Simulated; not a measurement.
## Pt, response to strain

Start from Pt in the fcc (Cu type) structure (space group Fm-3m, No. 225; a = 3.942 Å; relaxed with 0.1 eV smearing). Axes: x, y, z lie along the cube axes.

Strains are applied to the cell and any free atomic positions relax.

Method: r2SCAN, PAW, 500 eV (no SOC).

Candidates:
(a) uniaxial strain ε_zz = −3.00 %
(b) uniaxial strain ε_zz = −1.50 %
(c) uniaxial strain ε_zz = −2.00 %
(d) uniaxial strain ε_zz = −2.50 %

Notes on the quantities. energy relative to the base: free energy F.

**Question.** Order them by energy relative to the base, lowest first.

**Answer.** (b) uniaxial strain ε_zz = −1.50 % (+3.7 meV/atom), (c) uniaxial strain ε_zz = −2.00 % (+6.6 meV/atom), (d) uniaxial strain ε_zz = −2.50 % (+10 meV/atom), (a) uniaxial strain ε_zz = −3.00 % (+15 meV/atom)

No phonon test of stability was made. All final runs are without spin polarisation.
